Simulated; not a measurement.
## KBr: thickness series

Base system: KBr in the rock salt structure (space group Fm-3m, No. 225; a = 6.7055 Å). Axes: x, y, z lie along the cube axes.

Free-standing slabs (2 atom(s) a layer) normal to the z axis with 15 Å of vacuum; in-plane cell held at bulk.

Method: PBE/PAW, no SOC.

Notes on the quantities. excess energy per area of both faces: slab less bulk energy over the cell's area: twice a surface energy; layer's space group: with vacuum.

```json
[
 {"case": "1 layer", "excess energy per area of both faces": "–", "gap character": "?", "thickness between the outermost nuclei": "–", "layer's space group": "P4/mmm (No. 123)"},
 {"case": "2 layers", "excess energy per area of both faces": "?", "gap character": "direct at Γ", "thickness between the outermost nuclei": "3.42 Å", "layer's space group": "P4/nmm (No. 129)"},
 {"case": "3 layers", "excess energy per area of both faces": "0.21 J/m²", "gap character": "direct at Γ", "thickness between the outermost nuclei": "6.74 Å", "layer's space group": "P4/mmm (No. 123)"},
 {"case": "4 layers", "excess energy per area of both faces": "0.21 J/m²", "gap character": "direct at Γ", "thickness between the outermost nuclei": "10.10 Å", "layer's space group": "P4/nmm (No. 129)"},
 {"case": "5 layers", "excess energy per area of both faces": "0.21 J/m²", "gap character": "direct at Γ", "thickness between the outermost nuclei": "13.45 Å", "layer's space group": "P4/mmm (No. 123)"},
 {"case": "6 layers", "excess energy per area of both faces": "0.21 J/m²", "gap character": "direct at Γ", "thickness between the outermost nuclei": "16.81 Å", "layer's space group": "P4/nmm (No. 129)"},
 {"case": "7 layers", "excess energy per area of both faces": "0.21 J/m²", "gap character": "direct at Γ", "thickness between the outermost nuclei": "20.16 Å", "layer's space group": "P4/mmm (No. 123)"}
]
```

Some entries are withheld; estimate them.


- 1 layer, gap character: indirect, M → Γ
- 2 layers, excess energy per area of both faces: 0.20 J/m²

The excess energy carries the mismatch between the slab's and the bulk's meshes. No phonon test of stability was made. Labels are those of the standard path for the cell's own space group.
